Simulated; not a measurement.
# PtS2 under a change: biaxial strain −1.41 %, plane normal [001], relaxed out of plane

Base system: PtS2 in the CdI2 type structure (space group P-3m1, No. 164; a = 3.560 Å, c = 4.382 Å; relaxed with 0.1 eV smearing). At this level the layers collapse towards one another: real PtS2 is a layered semiconductor with a clearly longer c axis, so the values below are for the collapsed, gapless cell. Axes: x lies along a and z along c of the hexagonal cell.

Perturbation: compressive biaxial strain of 1.41 % in the plane normal to [001], as in epitaxy on a mismatched substrate; the out-of-plane cell vector and the atoms relax.

Method: PBEsol-D3(BJ)/PAW, no spin-orbit coupling. Γ-centred 19×19×13 mesh, Fermi–Dirac width 0.1 eV.

| quantity | base | changed | shift |
|---|---|---|---|
| volume per atom | 16.03 Å³ | 15.84 Å³ | -0.19 Å³ |
| space group | P-3m1 (No. 164) | P-3m1 (No. 164) | – |
| shortest interatomic distance | 237.4 pm | 236.4 pm | -1.0 pm |
| pressure (mean of the normal stresses, compression positive) | 0.0 GPa | 2.8 GPa | +2.8 GPa |
| band gap | zero | zero | – |
| out-of-plane strain | – | +1.66 % | – |
| mean in-plane stress (compression positive) | – | +4.2 GPa | – |

Final structure (turned so that z lies along the plane normal):

```yaml
crystal:
  lattice:
    - [3.50936, 0.00000, 0.00000]
    - [1.75468, 3.03919, 0.00000]
    - [0.00000, 0.00000, 4.45482]
  atoms:
    - { symbol: Pt, position: [0.00000, 0.00000, 0.00000] }
    - { symbol: S, position: [0.66667, 0.66667, 0.27341] }
    - { symbol: S, position: [0.33333, 0.33333, 0.72659] }
```

Cost of the whole job for the changed cell (relaxation, final SCF and bands): around 40 core-seconds (rough).

Whether these cells are dynamically stable was not tested. The final runs are not spin-polarised. The zero gap goes with the too short layer spacing at this level and is not that of real PtS2.
